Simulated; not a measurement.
We consider BPO4 (I-4, No. 82), described by G0W0@PBEsol (plane waves, hard PAW, contour deformation, complete-basis limit).

Numerical settings: largest k mesh 6×6×6 (not extrapolated in the mesh).

Cell (measured lattice):

```
CELL_PARAMETERS angstrom
     -2.16600     2.16600     3.32000
      2.16600    -2.16600     3.32000
      2.16600     2.16600    -3.32000
ATOMIC_POSITIONS crystal
  P  0.00000 0.00000 0.00000
  B  0.75000 0.25000 0.50000
  O  0.39100 0.26900 0.39800
  O  0.73100 0.12900 0.12200
  O  0.87100 0.99300 0.60200
  O  0.00700 0.60900 0.87800
```

Problem. What does this level give for the band gap?

Solution. 
band gap: 10.80 eV (indirect)

Note: cell and atoms aren't relaxed at this level; the gap holds a correction of +0.48 eV to the complete basis.

The computed numbers hold no vibrational or temperature effects.

The result took about 3 core-hours (a rough figure).

The program is an electronic-structure code.
